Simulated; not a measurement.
Li on the 1x1 (110) surface of bcc Mo, one in a 2x2 cell, energies for each (28.3 Å²). Energies are against an atom of bcc Li, without zero-point or thermal terms; each row is named by its start.

Computed with PBE (plane waves to 420 eV, PAW).

**Question.** Which site binds most strongly?
A) top Mo
B) bridge Mo-Mo (span 3.2 Å)
C) bridge Mo-Mo (span 2.7 Å)

**Answer.** B, bridge Mo-Mo (span 3.2 Å). Adsorption energies: bridge Mo-Mo (span 3.2 Å) -0.63 eV; bridge Mo-Mo (span 2.7 Å) -0.52 eV; top Mo -0.42 eV.
